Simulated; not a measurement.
A structure of fcc La (0 0 1) on Si0.875Ge0.125, ordered (0 0 1) (film strained to the substrate, faces as cut) off equilibrium:

```yaml
crystal:
  lattice:
    - [5.50034, 0.00000, 0.35051]
    - [0.00000, 5.50034, 0.29056]
    - [1.49598, -1.05182, 21.26642]
  atoms:
    - { symbol: Ge, position: [0.02934, 0.16169, 0.15091] }
    - { symbol: Si, position: [0.54097, 0.64842, 0.15371] }
    - { symbol: Si, position: [0.25737, 0.90525, 0.21823] }
    - { symbol: Si, position: [0.75228, 0.40977, 0.22016] }
    - { symbol: Si, position: [0.53188, 0.08025, 0.02211] }
    - { symbol: Si, position: [0.17163, 0.71960, 0.02159] }
    - { symbol: Si, position: [0.81438, 0.89229, 0.08596] }
    - { symbol: Si, position: [0.32961, 0.40737, 0.08621] }
    - { symbol: Ge, position: [0.90850, 0.15835, 0.41543] }
    - { symbol: Si, position: [0.41115, 0.65887, 0.41245] }
    - { symbol: Si, position: [0.14044, 0.90667, 0.47978] }
    - { symbol: Si, position: [0.62500, 0.42204, 0.47971] }
    - { symbol: Si, position: [0.47174, 0.15636, 0.28333] }
    - { symbol: Si, position: [0.97457, 0.65912, 0.28338] }
    - { symbol: Si, position: [0.69007, 0.90698, 0.34755] }
    - { symbol: Si, position: [0.19423, 0.41098, 0.34771] }
    - { symbol: Si, position: [0.34720, 0.16516, 0.54692] }
    - { symbol: Si, position: [0.85112, 0.66077, 0.54691] }
    - { symbol: La, position: [0.25600, 0.16158, 0.72196] }
    - { symbol: La, position: [0.76203, 0.65527, 0.72216] }
    - { symbol: La, position: [0.82085, 0.16077, 0.59908] }
    - { symbol: La, position: [0.32262, 0.66448, 0.60218] }
    - { symbol: La, position: [0.07623, 0.20062, 0.97420] }
    - { symbol: La, position: [0.67534, 0.60343, 0.96979] }
    - { symbol: La, position: [0.67516, 0.13781, 0.85056] }
    - { symbol: La, position: [0.20361, 0.66637, 0.85066] }
```

These are PBE (plane waves to 420 eV, PAW) values and carry that method's errors. No spin–orbit coupling; the runs are not spin-polarised. Its k-point mesh 6×6×1, Fermi–Dirac width 0.05 eV.

Task: What forces act on the atoms (eV/Å, in the order given), and what is the pressure?

Result: 
```csv
atom,Fx,Fy,Fz
Ge1,-0.012,-0.103,0.244
Si2,-0.031,-0.019,0.122
Si3,0.035,0.041,-0.312
Si4,0.006,0.034,0.071
Si5,0.500,0.541,0.002
Si6,-0.512,-0.481,-0.088
Si7,0.084,0.101,0.146
Si8,-0.007,0.012,0.104
Ge9,0.006,0.023,-0.180
Si10,-0.004,-0.019,-0.059
Si11,-0.127,0.070,0.121
Si12,0.075,-0.116,0.135
Si13,0.002,0.002,-0.031
Si14,-0.036,-0.045,-0.038
Si15,0.036,0.017,0.094
Si16,0.005,0.001,0.109
Si17,-0.001,-0.040,-0.181
Si18,-0.032,0.018,-0.175
La19,0.021,-0.058,0.089
La20,-0.051,0.019,0.096
La21,-0.003,0.019,0.276
La22,-0.065,-0.087,0.173
La23,0.177,-0.139,-0.303
La24,-0.096,0.149,-0.308
La25,0.016,0.040,-0.059
La26,0.014,0.020,-0.050
```

Pressure: 0.90 GPa.
